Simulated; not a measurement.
The parent structure is Mo in the bcc (W type) structure (space group Im-3m, No. 229; a = 3.161 Å; relaxed with 0.1 eV smearing). Axes: x, y, z lie along the cube axes.

Method: PBE, PAW, 420 eV (without spin-orbit coupling).

Base values:

* **Pressure**: 0.0 GPa
* **Band gap**: zero
* **Shortest interatomic distance**: 2.738 Å

Perturbation: uniaxial strain ε_zz = −0.50 %, all other strain components held at zero; the atoms relax in the strained cell.

Question: What does the calculation give for the energy relative to the base, pressure, band gap and shortest interatomic distance after the change?

Answer: The energy rises by 0.6 meV/atom; the pressure (mean of the normal stresses, compression positive) goes from zero to 1.3 GPa; the band gap stays zero; the shortest interatomic distance shrinks by 0.005 Å, from 2.738 Å to 2.733 Å.

Whether these cells are dynamically stable was not tested. The final runs are not spin-polarised.
